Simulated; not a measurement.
## (CdSe)7/(MgTe)7 wurtzite (11-20) superlattice on CdSe (MgTe held in this type, which need not be the stable form)

A (11-20) superlattice of 7 layers of CdSe and 7 of MgTe (both in the wurtzite type), in-plane lattice that of CdSe; the cell holds Cd14Se14Mg14Te14 (MgTe held in this type, which need not be the stable form). Offsets are the edge of MgTe less that of CdSe.

Method: PBE (plane waves to 420 eV, PAW). Spin–orbit coupling is left out; with elements this heavy it can move edges by tenths of an eV. Its k-point mesh 3×4×1, Fermi–Dirac width 0.01 eV.

- period: 32.31 Å
- in-plane lattice vector: 7.591 Å
- PBE gap of the superlattice over the mesh and listed points off it: 0.94 eV
- valence offset, MgTe less CdSe (PBE): +0.17 eV
- conduction offset, MgTe less CdSe (PBE): +1.94 eV
- alignment (PBE): type II (staggered)

```xyz
56
Lattice="7.5910 0.0000 0.0000 0.0000 7.1544 0.0000 0.0000 0.0000 32.3062" Properties=species:S:1:pos:R:3 pbc="T T T"
Cd    -0.0571     0.0638     0.0897
Se     0.0474     2.7403     0.0599
Cd     5.1177     3.6411     0.0897
Se     5.0132     6.3175     0.0599
Cd     3.7615     0.0646     2.2580
Se     3.8239     2.7495     2.2654
Cd     1.2991     3.6418     2.2580
Se     1.2367     6.3267     2.2654
Cd    -0.0168     0.0639     4.4607
Se     0.0170     2.7525     4.4461
Cd     5.0775     3.6411     4.4607
Se     5.0436     6.3298     4.4461
Cd     3.7868     0.0596     6.6458
Se     3.8056     2.7490     6.6458
Cd     1.2738     3.6369     6.6458
Se     1.2551     6.3263     6.6458
Cd    -0.0168     0.0639     8.8308
Se     0.0170     2.7525     8.8455
Cd     5.0775     3.6411     8.8308
Se     5.0436     6.3298     8.8455
Cd     3.7615     0.0646    11.0336
Se     3.8239     2.7495    11.0262
Cd     1.2991     3.6418    11.0336
Se     1.2367     6.3267    11.0262
Cd    -0.0571     0.0638    13.2019
Se     0.0474     2.7403    13.2316
Cd     5.1177     3.6411    13.2019
Se     5.0132     6.3175    13.2316
Mg     3.8595    -0.1251    15.4402
Te     3.8694     2.6590    15.5478
Mg     1.2011     3.4522    15.4402
Te     1.1912     6.2362    15.5478
Mg    -0.0129    -0.0937    17.9473
Te     0.1352     2.6794    17.9237
Mg     5.0735     3.4836    17.9473
Te     4.9255     6.2567    17.9237
Mg     3.7718    -0.0977    20.3577
Te     3.9420     2.6749    20.3757
Mg     1.2888     3.4795    20.3577
Te     1.1186     6.2521    20.3757
Mg    -0.0338    -0.0906    22.7989
Te     0.1552     2.6799    22.7989
Mg     5.0945     3.4867    22.7989
Te     4.9054     6.2572    22.7989
Mg     3.7718    -0.0977    25.2400
Te     3.9420     2.6749    25.2220
Mg     1.2888     3.4795    25.2400
Te     1.1186     6.2521    25.2220
Mg    -0.0129    -0.0937    27.6504
Te     0.1352     2.6794    27.6740
Mg     5.0735     3.4836    27.6504
Te     4.9255     6.2567    27.6740
Mg     3.8595    -0.1251    30.1575
Te     3.8694     2.6590    30.0500
Mg     1.2011     3.4522    30.1575
Te     1.1912     6.2362    30.0500
```
